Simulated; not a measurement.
Here is the system:

```xyz
2
Lattice="-0.0732 3.2231 3.2231 3.2231 -0.0732 3.2231 3.2231 3.2231 -0.0732" Properties=species:S:1:pos:R:3 pbc="T T T"
Te     0.0000     0.0000     0.0000
Pb     3.1865     3.1865     3.1865
```

Level of theory: r2SCAN with spin-orbit coupling, rigid bands (plane waves, PAW). Condition of this run: uniaxial stress along [111] of 1 GPa (compression positive) (the target of the relaxation). How the cell was made: cell and atoms relaxed with r2SCAN, then loaded as said.

Q: Is this a good metal at this level?

A: No. No gap is resolved, and few carriers conduct, as in a semimetal or a zero-gap semiconductor. N(E_F) = 0.0053 states/eV a cell at 300 K and the Drude plasma energy along each Cartesian axis is 0.24 eV, far under that of a simple or noble metal.
